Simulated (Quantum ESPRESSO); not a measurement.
Quantum ESPRESSO run on ZnS (P6_3mc, 20 atoms in the cell): self-consistent single point.

Method of the run: PBE, GBRV 1.5 ultrasoft (PBE) pseudopotentials (plane waves; Quantum ESPRESSO).

```yaml
crystal:
  lattice:
    - [3.73194, 0.00000, 0.00000]
    - [-1.86597, 3.23195, 0.00000]
    - [0.00000, 0.00000, 30.52578]
  atoms:
    - { symbol: Zn, position: [0.66667, 0.33333, 0.20000] }
    - { symbol: Zn, position: [0.33333, 0.66667, 0.70000] }
    - { symbol: Zn, position: [0.00000, 0.00000, 0.80000] }
    - { symbol: Zn, position: [0.00000, 0.00000, 0.30000] }
    - { symbol: Zn, position: [0.66667, 0.33333, 0.90000] }
    - { symbol: Zn, position: [0.33333, 0.66667, 0.40000] }
    - { symbol: Zn, position: [0.33333, 0.66667, 0.10010] }
    - { symbol: Zn, position: [0.66667, 0.33333, 0.60010] }
    - { symbol: Zn, position: [0.00000, 0.00000, 0.00010] }
    - { symbol: Zn, position: [0.00000, 0.00000, 0.50010] }
    - { symbol: S, position: [0.66667, 0.33333, 0.27490] }
    - { symbol: S, position: [0.33333, 0.66667, 0.77490] }
    - { symbol: S, position: [0.00000, 0.00000, 0.07500] }
    - { symbol: S, position: [0.00000, 0.00000, 0.57500] }
    - { symbol: S, position: [0.66667, 0.33333, 0.67500] }
    - { symbol: S, position: [0.33333, 0.66667, 0.17500] }
    - { symbol: S, position: [0.00000, 0.00000, 0.87490] }
    - { symbol: S, position: [0.00000, 0.00000, 0.37490] }
    - { symbol: S, position: [0.33333, 0.66667, 0.47510] }
    - { symbol: S, position: [0.66667, 0.33333, 0.97510] }
```

Reference input (self-consistent single point, DFT, PBE, plane waves, GBRV 1.5 ultrasoft (PBE) pseudopotentials): ecutwfc = 50 Ry; ecutrho = 250 Ry; occupations = fixed; potentials = {Zn: zn_pbe_v1.uspp.F.UPF, S: s_pbe_v1.4.uspp.F.UPF}; K_POINTS = automatic 4 4 1 0 0 0; nbnd = 136; conv_thr = 1e-10 Ry; mixing_beta = 0.4. This run's input differs from it in these lines:

```diff
@@ -14,4 +14,4 @@
    ntyp = 2
-   ecutwfc = 50
-   ecutrho = 250
+   ecutwfc = 40
+   ecutrho = 200
    occupations = 'fixed'
```

The program printed (abridged):

```
     Self-consistent Calculation

     iteration #  1     ecut=    40.00 Ry     beta= 0.40

     Threshold (ethr) on eigenvalues was too large:
     Diagonalizing with lowered threshold

     total energy              =   -4857.40416595 Ry
     estimated scf accuracy    <       1.07698627 Ry

     iteration #  2     ecut=    40.00 Ry     beta= 0.40

     total energy              =   -4857.61299825 Ry
     estimated scf accuracy    <       0.12292263 Ry

     iteration #  3     ecut=    40.00 Ry     beta= 0.40

     total energy              =   -4857.62532027 Ry
     estimated scf accuracy    <       0.02044745 Ry

   [... 10 blocks of this kind left out ...]

     iteration # 14     ecut=    40.00 Ry     beta= 0.40

     total energy              =   -4857.62649102 Ry
     estimated scf accuracy    <          2.4E-10 Ry

     iteration # 15     ecut=    40.00 Ry     beta= 0.40
     End of self-consistent calculation

     highest occupied, lowest unoccupied level (ev):     7.7727   10.1890

!    total energy              =   -4857.62649102 Ry
     estimated scf accuracy    <          7.3E-11 Ry

     convergence has been achieved in  15 iterations

     Forces acting on atoms (cartesian axes, Ry/au):

     atom    1 type  1   force =     0.00000000    0.00000000    0.00058114
     atom    2 type  1   force =    -0.00000000   -0.00000000    0.00058114
     atom    3 type  1   force =    -0.00000000    0.00000000    0.00012324
     atom    4 type  1   force =     0.00000000   -0.00000000    0.00012324
     atom    5 type  1   force =     0.00000000    0.00000000    0.00143710
     atom    6 type  1   force =    -0.00000000   -0.00000000    0.00143710
   [... lines left out ...]

     Total force =     0.003960     Total SCF correction =     0.000003

          total   stress  (Ry/bohr**3)                   (kbar)     P=       80.76
   0.00056199   0.00000000   0.00000000           82.67        0.00        0.00
   0.00000000   0.00056199   0.00000000            0.00       82.67        0.00
  -0.00000000  -0.00000000   0.00052305           -0.00       -0.00       76.94

   JOB DONE.
```

The run converged in 15 iterations. Against the reference run the free energy goes up by 10.2 meV/atom, the pressure goes from 7.74 to 8.08 GPa, the largest force hardly changes (0.039 to 0.038 eV/Å) and the gap on the mesh hardly changes (2.418 to 2.416 eV).

The starting cell comes from a database of computed structures (which also holds hypothetical and non-ambient phases and stackings), without a prior relaxation at this level. Its lattice was rescaled by a random factor within 2.5 % of one.

Cost on one core of a shared machine: roughly 3 min.
